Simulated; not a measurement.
For SiRh (P2₁3, No. 198, 8 atoms in the cell; start mp-1483), LDA (plane waves, PAW) gives:

* **lattice parameter a**: 4.645 Å
* **cohesive energy**: 7.33 eV/atom

Task: What does PBE (plane waves, PAW) give for the same quantities?

Result: 
- lattice constant a: 4.718 Å (rises by 1.6 %)
- cohesive energy: 5.93 eV/atom (drops by 1.40 eV/atom)

Changes are worked out from the printed values.

Unless a cell is named, each level is at its own relaxed cell (LDA 12.53, PBE 13.13 Å³/atom).

Caveats: the relaxation could not lower the start's symmetry, so the cell can be a saddle point above a distorted one (LDA, PBE). The program's density-functional and Hartree–Fock values are scalar-relativistic unless marked +SOC, with PAW data made under PBE.

A start named mp-… is a Materials Project structure, which need not be a measured phase.
